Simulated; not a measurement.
# Effective masses and thermopower of MgO under load (space group I4/mmm)

Input:

```
CELL_PARAMETERS angstrom
      0.00000     2.11273     2.08356
      2.11273     0.00000     2.08356
      2.11273     2.11273     0.00000
ATOMIC_POSITIONS crystal
  Mg 0.00000 0.00000 0.00000
  O  0.50000 0.50000 0.50000
```

All values below come from PBE, rigid bands (plane waves, PAW, scalar-relativistic). Condition of this run: uniaxial stress along [001] of 3 GPa (compression positive) (the target of the relaxation). How the cell was made: cell and atoms relaxed with PBEsol, then loaded as said.

The band gap is 4.78 eV, the electron conductivity mass (300 K, dilute) comes out as 0.36 (x), 0.36 (y), 0.37 (z) mₑ and the hole conductivity mass (300 K, dilute) comes out as 2.3 (x), 2.3 (y), 2.1 (z) mₑ. The effective density of states N_c (300 K) is 5.4e18 cm⁻³ and the effective density of states N_v (300 K) comes out as 2.2e20 cm⁻³. The density-of-states mass, electrons comes out as 0.36 mₑ. The density-of-states mass, holes is 4.2 mₑ. The Seebeck coefficient, n-type 1e19 cm⁻³, 300 K comes out as -174 μV/K and the best n-type power factor at 300 K for τ = 10 fs (best axis; densities from 1e16 to 1e21 cm⁻³ tried, whether or not they can be reached) comes out as 2.4 μW/(cm·K²) at 3e19 cm⁻³. The Seebeck coefficient, p-type 1e19 cm⁻³, 300 K is 497 μV/K.

Rigid bands; masses and Seebeck coefficients take one relaxation time τ for all states and one kind of carrier; polarons and phonon drag are left out. Spin-orbit coupling is left out. Geometry: cell and atoms relaxed with PBEsol.
